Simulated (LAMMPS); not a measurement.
Molecular dynamics of a melt made from SiC (zinc blende), 1000 atoms, at 1600 K and 0 GPa, brought to that temperature within a few picoseconds.

All values are model results, not measurements: classical MD, pair style gw, file SiC.gw; code LAMMPS.

What does the simulation give for the most common C-Si-C angle, the coordination number of C by Si, the mean frequency of the velocity spectrum, the first peak of g(r), C-Si?

most common C-Si-C angle: in the 3° bin centred on 112.5° (mean of all 110°); coordination number of C by Si: 3.76 (counted to 2.38 Å); mean frequency of the velocity spectrum: 17.0 THz; first peak of g(r), C-Si: 1.91 Å, height 7.4.

Caution: enthalpy drifts during the constant-pressure average: a transition or slow ageing; fluctuation values are void. The quenched melt is no flowing liquid here but a slowly ageing amorphous network: the mean squared displacement is only about 0.75 Å² after 36 ps. Real SiC is a crystal at this temperature. In the fixed-volume run that followed the constant-pressure one, the pressure averaged -1.9 GPa.
